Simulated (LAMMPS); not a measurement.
An MD run on a symmetric tilt boundary about [001] in Cu (fcc), boundary plane (310).

Method: classical MD, pair style adp, file AlCu.adp, run in LAMMPS.

Σ5, energy 0.90 J/m² at 0 K; heated in steps, 60 ps sampled at each, free outer surfaces; steps at which the grains lost their order are left out.

```csv
T (K),disordered width (Å),disordered share in the grains
679,1.6,0.00
951,2.7,0.00
1086,3.8,0.00
1222,…,0.00
1317,…,0.21
```

Task: Some entries are withheld; supply them.

Result: 
- 1317, disordered width (Å): 12.2
- 1222, disordered width (Å): 6.3
